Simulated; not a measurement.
## SnS: pressure series

Take SnS in the GeS type structure (space group Pnma, No. 62; a = 11.1550 Å, b = 3.9998 Å, c = 4.2614 Å) as the base.

Cell and atoms are relaxed at each pressure.

The values are results of PBE-D3(BJ), PAW, 420 eV (spin-orbit coupling left out), not measurements.

Before the change:

| Item | Value |
|---|---|
| Band gap | 0.70 eV |

The aim is a band gap between 0.43 eV and 0.48 eV. Which of these changes reaches it?
A. pressure 30 GPa
B. pressure 2.1 GPa
C. pressure −1 GPa
D. pressure 4.5 GPa

B, pressure 2.1 GPa. It gives 0.45 eV; pressure 4.5 GPa gives 0.13 eV; pressure −1 GPa gives 0.81 eV; pressure 30 GPa gives zero. Changes not listed may reach it too

A case with no gap was solved on a k-mesh chosen for an insulator, which is coarse for it. Load acts through the strain it causes; cell and atoms are relaxed under it. No phonon test of stability was made. No other phases were tried under pressure. The final runs are not spin-polarised. Along this pressure series the structure jumps between pressure 9 GPa and pressure 15 GPa; cells beyond that are another form of it. A zero or small gap of SnS under pressure 4.5 GPa and SnS under pressure 30 GPa can be the functional's error rather than a property of the material.
